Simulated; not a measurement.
# Effective masses and thermopower of Si under load (space group Imma)

Given:

```
CELL_PARAMETERS angstrom
     -0.01631     2.70768     2.73256
      2.70768    -0.01631     2.73256
      2.69137     2.69137     0.00000
ATOMIC_POSITIONS crystal
  Si 0.25076 0.25076 0.24924
  Si 0.99924 0.99924 0.00076
```

Method: r2SCAN with spin-orbit coupling, rigid bands (plane waves, PAW). Condition of this run: uniaxial stress along [110] of 2 GPa (compression positive) (the target of the relaxation). Cell: cell and atoms relaxed with r2SCAN, then loaded as said.

| Property | Value |
|---|---|
| band gap | 0.65 eV |
| electron conductivity mass (300 K, dilute) | 0.33 (x), 0.33 (y), 0.21 (z) mₑ |
| hole conductivity mass (300 K, dilute) | 0.27 (x), 0.27 (y), 0.32 (z) mₑ |
| effective density of states N_c (300 K) | 2.1e19 cm⁻³ |
| effective density of states N_v (300 K) | 7.7e18 cm⁻³ |
| density-of-states mass, electrons | 0.88 mₑ |
| density-of-states mass, holes | 0.45 mₑ |
| Seebeck coefficient, n-type 1e19 cm⁻³, 300 K | -288 μV/K |
| best n-type power factor at 300 K for τ = 10 fs (best of x, y and z; densities from 1e16 to 1e21 cm⁻³ tried, whether or not they can be reached) | 16.2 μW/(cm·K²) at 3e20 cm⁻³ |
| Seebeck coefficient, p-type 1e19 cm⁻³, 300 K | 246 μV/K |
| best p-type power factor at 300 K for τ = 10 fs (best of x, y and z; densities from 1e16 to 1e21 cm⁻³ tried, whether or not they can be reached) | 14.5 μW/(cm·K²) at 1e20 cm⁻³ |

x, y and z are the cubic axes. For holes, x and y are not principal axes under this load: the conductivity tensor has a large xy term, and holes are much lighter along [110], the stress axis, than along [1-10].

Rigid bands; masses and Seebeck coefficients take one relaxation time τ for all states and one kind of carrier; polarons and phonon drag are left out.
